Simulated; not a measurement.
The (11-21) surface of hcp Hf in its 1x1 cell, outermost plane spacing 0.76 Å in the ideal cut

The numbers are results of PBE (plane waves to 420 eV, PAW), not measurements.

Model: 14-atom slab, 9.9 Å thick at the start (thin: gaps and levels are the slab's own), 8x7x1 mesh, Fermi-Dirac 0.1 eV, dipole correction, all atoms relaxed; start symmetry kept, larger cells not searched; no spin, no spin-orbit, no U.

The surface energy (mean of both faces) is 120 meV/Å². The surface energy before relaxation comes out as 2.10 J/m². The work function of the top face is 3.44 eV, the energy released by relaxation comes out as 0.64 eV and the cost is about 30 core-minutes (a rough figure).
